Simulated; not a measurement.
System: cubic perovskite TlCdF3. Method: r²SCAN0 (PAW).

Numerical settings: plane-wave cutoff 520 eV, 6×6×6 k mesh, Fermi–Dirac smearing 0.01 eV, scalar-relativistic PAW data made under PBE.

Cell (measured lattice):

```xyz
5
Lattice="4.4000 0.0000 0.0000 0.0000 4.4000 0.0000 0.0000 0.0000 4.4000" Properties=species:S:1:pos:R:3 pbc="T T T"
Tl     0.0000     0.0000     0.0000
Cd     2.2000     2.2000     2.2000
F      2.2000     0.0000     2.2000
F      0.0000     2.2000     2.2000
F      2.2000     2.2000     0.0000
```

### Question
Predict the band gap, smallest direct gap on the k points sampled and Γ–Γ gap.

### Answer

* **band gap**: 6.43 eV (on the SCF k mesh)
* **smallest direct gap on the k points sampled**: 6.53 eV
* **Γ–Γ gap**: 10.32 eV

Note: cell and atoms aren't relaxed at this level (pressure -0.2 GPa).

Spin–orbit coupling is not included; with these elements it can move the gap by several tenths of an eV or more.
